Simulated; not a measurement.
## MgO, alloy series

Take MgO in the rock salt structure (space group Fm-3m, No. 225; a = 4.204 Å) as the base.

The other end (x = 1) is BaO in the rock salt structure (space group Fm-3m, No. 225): 21.30 Å³/atom, gap 2.38 eV.

Ba replaces a fraction x of Mg; each row is one arrangement (x, atoms in the cell, starting space group or random), with cell and atoms relaxed within the starting space group. In the 4-atom P4/mmm cell symmetry fixes every atom on its ideal site, so the Mg–O bonds stay stretched and its large bowing belongs to that constrained structure.

Computed with r2SCAN, spin-orbit coupling left out.

Notes on the quantities. gap character: in this cell's own zone, which can be folded; bowing parameter b of this ordering: Eg = [1−x] Eg[0] + x Eg[1] − b x [1−x].

| change | gap character | bowing parameter b of this ordering |
|---|---|---|
| base | direct at Γ | – |
| x(Ba) = 0.333, 6 atoms, Immm | … | 5.3 eV |
| x(Ba) = 0.5, 8 atoms, C2/m | … | 3.8 eV |
| x(Ba) = 0.5, 4 atoms, P4/mmm | … | 13.1 eV |
| x(Ba) = 0.667, 6 atoms, I4/mmm | … | 2.4 eV |
| x(Ba) = 0.75, 8 atoms, P4/mmm | indirect, M → Γ | 5.4 eV |
| x(Ba) = 0.75, 8 atoms, I4/mmm | indirect, M → Γ | 3.1 eV |

Q: Some entries are withheld; estimate them.

A: 
- x(Ba) = 0.333, 6 atoms, Immm, gap character: indirect, R → Γ
- x(Ba) = 0.5, 8 atoms, C2/m, gap character: indirect, L₂ → Y₂
- x(Ba) = 0.5, 4 atoms, P4/mmm, gap character: indirect, A → Γ
- x(Ba) = 0.667, 6 atoms, I4/mmm, gap character: indirect, X → M

Each cell is one ordered arrangement of few atoms, which overstates ordering effects compared with a random alloy. No phonon test of stability was made. k-point labels follow each cell's own Brillouin zone.
